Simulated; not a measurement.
Start from Sn in the diamond structure (space group Fd-3m, No. 227).

```yaml
crystal:
  lattice:
    - [0.00000, 3.28324, 3.28324]
    - [3.28324, 0.00000, 3.28324]
    - [3.28324, 3.28324, 0.00000]
  atoms:
    - { symbol: Sn, position: [0.00000, 0.00000, 0.00000] }
    - { symbol: Sn, position: [0.25000, 0.25000, 0.25000] }
```

Cartesian axes are those of the cell as printed.

All numbers come from Kohn–Sham DFT with the r2SCAN functional, run with PAW and 500 eV plane waves, no spin-orbit coupling.

Base values:

```
Item                            Result
-----------------------------  -------
Pressure                       0.0 GPa
Shortest interatomic distance  2.843 Å
```

It is then changed as follows: the cell is compressed by 0.50 % along z with no lateral relaxation; the atoms relax in the strained cell.

Problem. Predict the new valley order, pressure and shortest interatomic distance.

Solution. The valley order (the lowest conduction-band minima on the path, energy above the VBM, named in the base's zone) is Γ 0.03 eV; L along [1-11] 0.08 eV; a point along [001], about 0.7 Å⁻¹ from Γ 0.77 eV; a point along [100], about 0.7 Å⁻¹ from Γ 0.81 eV; the pressure (mean of the normal stresses, compression positive) goes from zero to 0.2 GPa; the shortest interatomic distance shrinks by 0.0047 Å (2.843 Å → 2.839 Å).

Whether these cells are dynamically stable was not tested. The 0.03 eV at Γ is the strain splitting of levels that touch in the unstrained crystal without spin-orbit coupling; it is smaller than the smearing width of 0.05 eV.
